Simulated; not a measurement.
Fault energy of cubic Co on sliding a {111} slip plane along <112>

Cell of 9 layers at fixed height, atoms free along the normal alone. Materials are held in the type named, stable or not.

Computed with PBE (plane waves to 420 eV, PAW). Spin–orbit coupling is left out.

```
slide (a/6<112>)  γ (mJ/m²)
----------------  ---------
0.2                     110
0.4                       ?
0.5                     250
0.6                     210
0.8                      30
1.5                     785
1.75                   1375
```

Task: Fill in the missing entries.

Result: 
- 0.4, γ (mJ/m²): 245
